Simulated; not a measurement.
# Short convergence ladders for Ni3Al (P4mm, 4 atoms in the cell)

```
Ni3Al
1.0
    3.58785     0.00000     0.00000
    0.00000     3.58785     0.00000
    0.00000     0.00000     3.58785
Al Ni
1 3
Cartesian
  0.00000   0.00000   0.05000
  0.00000   1.79392   1.79392
  1.79392   0.00000   1.79392
  1.79392   1.79392   0.00000
```
Moments meant for the start (each program seeds them in its own way; μB, in the order of the atoms Al Ni Ni Ni): 0.0 0.5 0.5 0.5.

Base method: PBE (plane waves, PAW).

Base settings: basis.ecutwfc = 30.9 Ry; kpoints.mp_grid.grid = 9 9 9; hamiltonian.xc = pbe; hamiltonian.pseudopotentials = {kind: paw} (the program's default PAW files); magnetization.spin_polarized = true; scf.occupations.method = gaussian; scf.occupations.width = 0.0073 Ry.

The count of work is k-points × plane waves × bands × iterations; it is no time. 

**The k-point mesh**

The second cell is the first with its lattice scaled by 0.98.

Only quantities that move along the ladder and can be compared are tabulated.

The magnetic state is not the same in all runs (site moments differ, or a search went on to a lower state), so steps between rows are not convergence errors alone.

| kpoints.mp_grid.grid | free energy less the last step's (meV/atom) | energy of the compressed cell less the first (meV/atom) | pressure (GPa) | largest difference of a force vector from the last step's (eV/Å) | net moment (μB/atom) | count of work / last |
|---|---|---|---|---|---|---|
| 2 2 2 | -56.99 | 7.86 | -3.63 | 0.010 | 0.312 | 0.018 |
| 4 4 4 | -13.55 | 8.27 | -3.55 | 0.002 | 0.000 | 0.17 |
| 6 6 6 | -0.74 | 10.91 | -2.96 | 0.001 | 0.186 | 0.11 |
| 9 9 9 | -0.13 | 10.81 | -2.98 | 0.000 | 0.187 | 0.21 |
| 16 16 16 | 0.00 | 10.79 | -2.99 | 0.000 | 0.188 | 1.0 |

Coarsest kpoints.mp_grid.grid that holds the free energy within 2 meV/atom of the last step, with all finer ones: 6 6 6, at 0.11 of the last step's count of work; the step before is off by 14 meV/atom.

Coarsest kpoints.mp_grid.grid that holds the pressure within 0.2 GPa of the last step, with all finer ones: 6 6 6, at 0.11 of the last step's count of work; the step before is off by 0.56 GPa.

Coarsest kpoints.mp_grid.grid that holds the net moment within 0.02 μB/atom of the last step, with all finer ones: 6 6 6, at 0.11 of the last step's count of work; the step before is off by 0.19 μB/atom.

**The k-point mesh at a smearing width of 0.02 eV**

In this ladder: scf.occupations.width = 0.0015 Ry.

Only quantities that move along the ladder and can be compared are tabulated.

| kpoints.mp_grid.grid | free energy less the last step's (meV/atom) | pressure (GPa) | largest difference of a force vector from the last step's (eV/Å) | net moment (μB/atom) | count of work / last |
|---|---|---|---|---|---|
| 3 3 3 | 28.13 | -1.95 | 0.016 | 0.083 | 0.012 |
| 4 4 4 | -11.04 | -3.22 | 0.002 | 0.195 | 0.037 |
| 5 5 5 | 0.76 | -3.19 | 0.002 | 0.166 | 0.035 |
| 7 7 7 | -0.04 | -3.05 | 0.001 | 0.196 | 0.083 |
| 18 18 18 | 0.00 | -3.02 | 0.000 | 0.191 | 1.0 |

Coarsest kpoints.mp_grid.grid that holds the net moment within 0.02 μB/atom of the last step, with all finer ones: 7 7 7, at 0.083 of the last step's count of work; the step before is off by 0.025 μB/atom.

Coarsest kpoints.mp_grid.grid that holds the free energy within 5 meV/atom of the last step, with all finer ones: 5 5 5, at 0.035 of the last step's count of work; the step before is off by 11 meV/atom.

Coarsest kpoints.mp_grid.grid that holds the forces within 0.005 eV/Å of the last step, with all finer ones: 4 4 4, at 0.037 of the last step's count of work; the step before is off by 0.016 eV/Å.

**The k-point mesh at a smearing width of 0.3 eV**

In this ladder: scf.occupations.width = 0.022 Ry.

Only quantities that move along the ladder and can be compared are tabulated.

At this width the smearing has changed the magnetic state: the net moment ends at 0.00 against 0.19 μB/atom in the base run.

| kpoints.mp_grid.grid | free energy less the last step's (meV/atom) | pressure (GPa) | largest difference of a force vector from the last step's (eV/Å) | count of work / last |
|---|---|---|---|---|
| 3 3 3 | 27.37 | -2.05 | 0.018 | 0.0044 |
| 5 5 5 | 1.66 | -2.97 | 0.001 | 0.033 |
| 7 7 7 | -0.04 | -2.92 | 0.001 | 0.078 |
| 18 18 18 | 0.00 | -2.90 | 0.000 | 1.0 |

Coarsest kpoints.mp_grid.grid that holds the forces within 0.01 eV/Å of the last step, with all finer ones: 5 5 5, at 0.033 of the last step's count of work; the step before is off by 0.018 eV/Å.

Coarsest kpoints.mp_grid.grid that holds the pressure within 0.2 GPa of the last step, with all finer ones: 5 5 5, at 0.033 of the last step's count of work; the step before is off by 0.85 GPa.

Coarsest kpoints.mp_grid.grid that holds the free energy within 5 meV/atom of the last step, with all finer ones: 5 5 5, at 0.033 of the last step's count of work; the step before is off by 27 meV/atom.

On the base run: the starting cell has typed, rounded lattice constants, without a prior relaxation at this level. Its lattice was rescaled by up to half a per cent. One atom was moved a little off its site on purpose. The magnetic order is the one reached from the typed start; others were not searched systematically. The program's pressure includes its estimate of the finite-basis (Pulay) stress.

Keys are those of the program.
